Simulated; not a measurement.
# A computed series for CdS: element substitutions

Take CdS in the wurtzite structure (space group P6_3mc, No. 186; a = 4.124 Å, c = 6.712 Å) as the base.

Each row replaces one element on all its sites; cell and atoms are relaxed.

Levels (PAW, earlier PAW set): PBEsol (420 eV, scalar-relativistic without spin-orbit coupling); r2SCAN (500 eV, without spin-orbit coupling); PBEsol+SOC (420 eV, with spin-orbit coupling).

Band gaps by level, all at the geometries relaxed with PBEsol:

```tsv
case	PBEsol	r2SCAN	PBEsol+SOC
base	1.09 eV	1.69 eV	1.08 eV
Cd → Zn	2.15 eV	2.86 eV	2.13 eV
S → Os	zero	zero	zero
```

Single points use the geometry relaxed with PBEsol. The spin-orbit shifts are approximate. With Os present, leaving out spin-orbit coupling can change the band edges. Stability against distortions was not tested. As relaxed here, CdOs is a hypothetical phase, not in the database extracts checked. The runs without spin-orbit coupling are not spin-polarised. CdOs (to P6_3/mmc) changed shape or symmetry markedly on relaxing and may have left the parent's structure type. CdOs has a high density of states at the Fermi level and may be magnetic at this level.
